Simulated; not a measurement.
Take ZrS₂ in the CdI2 type structure (space group P-3m1, No. 164; a = 3.6351 Å, c = 5.7198 Å; layered, stacked along the Cartesian z axis) as the base. Axes: x lies along a and z along c of the hexagonal cell.

(Cell as relaxed with PBE-D3(BJ).)

Levels (PAW, earlier PAW set): PBE-D3(BJ) (420 eV, scalar-relativistic without spin-orbit coupling); r2SCAN+rVV10 (500 eV, no SOC).

Each level relaxes its own structure.

```json
[
 {"base": "volume per atom", "PBE-D3(BJ)": "21.82 Å³", "r2SCAN+rVV10": "22.85 Å³"},
 {"base": "lattice parameter a", "PBE-D3(BJ)": "3.635 Å", "r2SCAN+rVV10": "3.675 Å"},
 {"base": "band gap", "PBE-D3(BJ)": "0.66 eV", "r2SCAN+rVV10": "1.16 eV"}
]
```

One thing is altered: the cell is compressed by 0.49 % along y with no lateral relaxation; the atoms relax in the strained cell.

```json
[
 {"quantity": "shortest interatomic distance", "PBE-D3(BJ)": "2.552 Å", "r2SCAN+rVV10": "2.561 Å"},
 {"quantity": "stress (xx, yy, zz, yz, xz, xy; compression positive)", "PBE-D3(BJ)": "(0.12, 0.68, 0.04, 0.04, 0.00, 0.00) GPa", "r2SCAN+rVV10": "(0.14, 0.71, 0.04, 0.03, 0.00, 0.00) GPa"},
 {"quantity": "energy relative to the base (free energy F)", "PBE-D3(BJ)": "+0.2 meV/atom", "r2SCAN+rVV10": "+0.2 meV/atom"}
]
```

PBE-D3(BJ)'s shortest interatomic distance lies 0.0084 Å below r2SCAN+rVV10's (0.3 %); the two agree on the energy relative to the base. Neither level is exact; r2SCAN+rVV10 is the comparison here, not a measurement.

Stability against distortions was not tested.
